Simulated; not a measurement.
Cells marked so need not be the phases stable at ambient conditions, and some may be hypothetical.

 Where the default PAW files enter, the runs use the earlier of the program's two default sets.

The gap is the functional's own, uncorrected, and κ follows it; spin-orbit coupling is left out. Mid-gap values are interpolated between the computed energies.

A. LaAlH₆ (R-3m, not sure to be the ambient phase, 8 atoms a cell, 9.6 Å³ an atom), along the normal of (100)
B. K2Sn2O3 (R-3m, not sure to be the ambient phase, 7 atoms a cell, 21.2 Å³ an atom), along the normal of (001)
C. KHF₂ (I4/mcm, not sure to be the ambient phase, 8 atoms a cell, 13.7 Å³ an atom), along the normal of (110)

Problem. Rank these by mid-gap decay constant of the slowest evanescent state (highest first), as r2SCAN run with an electronic-structure code gives it.

Solution. C (0.57 1/Å), A (0.25 1/Å), B (0.22 1/Å)
